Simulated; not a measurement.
## Ga on the Mo site (Ga_Mo) in monolayer 1H MoS2

Method: PBE, PAW (plane waves to 420 eV). Cell and caveats: 48-site cell; 3×3×1 Γ-centred k-points; start: the Mo site; finite-size errors of tenths of an eV.

Neighbours after relaxation, in Å: of the Ga atom: S 2.47, S 2.47, S 2.47, S 2.47, S 2.47, S 2.47.

Formation energies E_f are those of the neutral cell. Chemical conditions: S-rich (Δμ(Mo) = -2.70 eV, Δμ(Ga) = -1.69 eV, bounded by Ga2S3 (Cc); only phases computed here count, gases as isolated molecules at 0 K). Reference phases: Ga: alpha gallium, Mo: bcc Mo.

```csv
charge,moment (μB),point group,largest move off a lattice site (Å),"E_f, S-rich (eV)"
0,1.0,D3h,0.09,3.90
```

Point groups are those of the whole cell at tolerances of 0.03 and 0.1 Å ("near" where only the looser one holds); none is given for unsettled states.

All states together cost about 110 core-minutes (a rough figure).
